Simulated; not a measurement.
**ZnS: strain along the normal**

ZnS (zinc blende, F-43m, 18.576 Å³/atom at rest) under an equal strain ε in the (111) plane with the normal axis free, as in a coherent film. LDA in a plane-wave DFT program (PAW, default set), 420 eV, 11×11×11 Γ-centred mesh, Fermi-Dirac smearing 0.05 eV; ions are relaxed within the symmetry of each cell.

Here s stands for strain and y for normal strain.

```
strain (%)  normal strain (%)
----------  -----------------
-1.25                    0.84
-0.83                    0.55
-0.42                    0.28
0.00                     0.00
0.42                    -0.28
0.83                    -0.55
1.25                    -0.82
2.50                        ?
```

### Question
Using a straight line, estimate the missing y at s = 2.50 from the other rows, showing the fit.

### Answer
Means: s 0, y 0.003. About the means, the sum of products is -3.2232 and the sum of squares of s is 4.8556; the slope is their ratio. Least squares gives y = 0.003 - 0.6638·s. Residuals (row less fit): 0.007, -0.004, -0.002, -0.003, -0.004, -0.002, 0.007; standard error 0.005 (degrees of freedom: 5). The slope, -0.66, is the elastic response of the normal axis. At the withheld row, y = 0.003 - 0.6638 × 2.50 = -1.657%. The calculation gives -1.59%, 0.067% above the prediction (2.8 % of the range of y with the withheld row included). The row lies outside the fitted rows, so this is an extrapolation. The residuals are positive at both ends and negative between, the sign of a slight upward curvature that a straight line leaves out.

One order more, fitted to all 13 runs of the series, follows each within 0.01, so the miss is the next term of a smooth law. Rows are the converged runs of the series near zero and its far end; series whose fitted rows scatter by over a few per cent of the range, as at a crossing or softening among them, aren't shown in this form. Most that stay on the fit to the last digits aren't either.
